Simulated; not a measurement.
Slip on prismatic {10-10} along 1/3<11-20> across wurtzite crystals. Tilted periodic cells with one fault, atoms relaxed along the normal alone, height of the stack held; peaks read from 12 points a line. The prismatic plane has two kinds of cut: GaN is cut between closely spaced layers, the other three between widely spaced ones, so the order reflects the cut as well as the material.

Candidates: GaN (wurtzite), cut in the gap of 0.93 Å; ZnO (wurtzite), cut in the gap of 1.89 Å; AlN (wurtzite), cut in the gap of 1.81 Å; SiC (wurtzite, 2H), cut in the gap of 1.79 Å. No spin-orbit coupling.

### Question
Put the candidates in order of highest fault energy, lowest first, for PBE.

### Answer
ZnO (wurtzite), cut in the gap of 1.89 Å (1.1 J/m²), AlN (wurtzite), cut in the gap of 1.81 Å (2.6 J/m²), GaN (wurtzite), cut in the gap of 0.93 Å (3.2 J/m²), SiC (wurtzite, 2H), cut in the gap of 1.79 Å (3.9 J/m²)
